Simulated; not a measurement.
# LaF2 (model structure, MoS2-like trigonal-prismatic layers, but stacked as in 2H-NbS2 with the metal atoms straight above one another, P6₃/mmc, No. 194, 6 atoms in the cell): properties by level of theory

```tsv
level (code)	equilibrium lattice constant a (Å)	lattice parameter c (Å)
PBE	3.702	11.405
PBEsol	?	?
PBE-D3(BJ)	?	?
r²SCAN	3.702	?
r²SCAN+rVV10	3.853	?
```

Some entries are withheld; supply them.


- PBEsol, equilibrium lattice constant a (Å): 3.644
- PBEsol, lattice parameter c (Å): 10.264
- PBE-D3(BJ), equilibrium lattice constant a (Å): 3.684
- PBE-D3(BJ), lattice parameter c (Å): 9.458
- r²SCAN, lattice parameter c (Å): 8.982
- r²SCAN+rVV10, lattice parameter c (Å): 6.902

The program's density-functional and Hartree–Fock values are scalar-relativistic unless marked +SOC, with PAW data made under PBE.

Static lattice: no zero-point or thermal effects. No magnetic moments were set, though La(II) has one d electron that could carry one.

The levels don't all end in the same kind of structure: under r²SCAN+rVV10 the gap between the layers has collapsed, so that row isn't a mere shift of the layered cell. Under PBE and PBEsol the energy hardly changes with c, which is therefore only loosely fixed.

A model structure was made by putting elements into a prototype or built by hand; it is no filed structure, need not be a known phase, and can be a saddle point held by its symmetry.
